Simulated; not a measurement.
# How a calculation on ZnAl2O4 (Fd-3m, 14 atoms in the cell) responds to its settings

```
ZnAl2O4
1.0
    0.00000     4.02477     4.02477
    4.02477     0.00000     4.02477
    4.02477     4.02477     0.00000
Al Zn O
4 2 8
Direct
  0.62500   0.12500   0.62500
  0.12500   0.62500   0.62500
  0.62500   0.62500   0.12500
  0.62500   0.62500   0.62500
  0.00000   0.00000   0.00000
  0.25000   0.25000   0.25000
  0.38900   0.83300   0.38900
  0.41700   0.86100   0.86100
  0.38900   0.38900   0.83300
  0.86100   0.41700   0.86100
  0.38900   0.38900   0.38900
  0.86100   0.86100   0.86100
  0.83300   0.38900   0.38900
  0.86100   0.86100   0.41700
```

Base run A: the program with PBEsol, PAW files made with PBE, self-consistent single point.

Its settings: basis.ecutwfc = 420 eV; kpoints.mp_grid.grid = 4 4 4; hamiltonian.xc = pbesol; hamiltonian.pseudopotentials = {kind: paw} (the program's default PAW files); scf.occupations.method = gaussian; scf.occupations.width = 0.05 eV.

The starting cell has typed, rounded lattice constants, without a prior relaxation at this level. Its lattice was rescaled by a random factor within 2.5 % of one. In the base run, with a pressure of about 3 GPa the cell is away from its equilibrium volume at this level. The program's pressure includes its estimate of the finite-basis (Pulay) stress.

A dash stands where there is no value to compare (another energy zero or no entropy term, no result, no spin, no clean gap, or a mesh too coarse for one). 

Runs:
- B: hamiltonian.hubbard.sites: default → [{species: Zn, l: d, u_eff: 1.0}] eV; hamiltonian.hubbard.projectors: default → ortho-atomic [PBEsol+U]
- C: hamiltonian.hubbard.sites: default → [{species: Zn, l: d, u_eff: 2.0}] eV; hamiltonian.hubbard.projectors: default → ortho-atomic [PBEsol+U]
- D: hamiltonian.hubbard.sites: default → [{species: Zn, l: d, u_eff: 3.0}] eV; hamiltonian.hubbard.projectors: default → ortho-atomic [PBEsol+U]
- E: hamiltonian.hubbard.sites: default → [{species: Zn, l: d, u_eff: 4.0}] eV; hamiltonian.hubbard.projectors: default → ortho-atomic [PBEsol+U]
- F: hamiltonian.hubbard.sites: default → [{species: Zn, l: d, u_eff: 5.0}] eV; hamiltonian.hubbard.projectors: default → ortho-atomic [PBEsol+U]
- G: hamiltonian.hubbard.sites: default → [{species: Zn, l: d, u_eff: 6.0}] eV; hamiltonian.hubbard.projectors: default → ortho-atomic [PBEsol+U]
- H: hamiltonian.hubbard.sites: default → [{species: Zn, l: d, u_eff: 7.0}] eV; hamiltonian.hubbard.projectors: default → ortho-atomic [PBEsol+U]
- I: hamiltonian.hubbard.sites: default → [{species: Zn, l: d, u_eff: 8.0}] eV; hamiltonian.hubbard.projectors: default → ortho-atomic [PBEsol+U]

```
run  pressure (GPa)  largest force (eV/Å)  gap on the mesh (eV)  Hubbard energy (eV/atom)
---  --------------  --------------------  --------------------  ------------------------
A              3.32                 0.099                 4.090                         –
B              3.39                 0.089                 4.143                     0.001
C               [?]                 0.079                 4.187                     0.003
D              3.52                 0.069                 4.224                     0.004
E               [?]                 0.060                 4.256                     0.005
F              3.64                 0.051                 4.282                     0.006
G              3.70                 0.043                 4.306                     0.007
H              3.76                 0.035                 4.326                     0.008
I              3.81                 0.027                 4.344                     0.008
```

Task: Complete the blanks.

Result: 
- C, pressure (GPa): 3.45
- E, pressure (GPa): 3.58

Keys are those of the program.
